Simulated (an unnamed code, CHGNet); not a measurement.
For MoSi₂ (P6₂22, No. 180, 9 atoms in the cell; start mp-8938; another space group than a measured phase of this formula), the machine-learned potential CHGNet-r²SCAN (trained on r²SCAN data) gives:

lattice parameter a: 4.581 Å
c axis length: 6.573 Å
formation enthalpy: -0.505 eV/atom

Problem. What does LDA in the unnamed code (PAW) give for the same quantities?

Solution. 
- lattice constant a: 4.550 Å (drops by 0.7 %)
- lattice parameter c: 6.531 Å (shrinks by 0.6 %)
- formation enthalpy: -0.562 eV/atom (moves by -0.057 eV/atom)

Changes are worked out from the printed values.

Unless a cell is named, each level is at its own relaxed cell (CHGNet-r²SCAN 13.27, LDA 13.01 Å³/atom).

Caveats: the relaxation could not lower the start's symmetry, so the cell can be a saddle point above a distorted one (CHGNet-r²SCAN, LDA). The unnamed code's density-functional and Hartree–Fock values are scalar-relativistic unless marked +SOC, with PAW data made under PBE.

A start named mp-… is a Materials Project structure, which need not be a measured phase.

The unnamed code is a program for electronic structure.
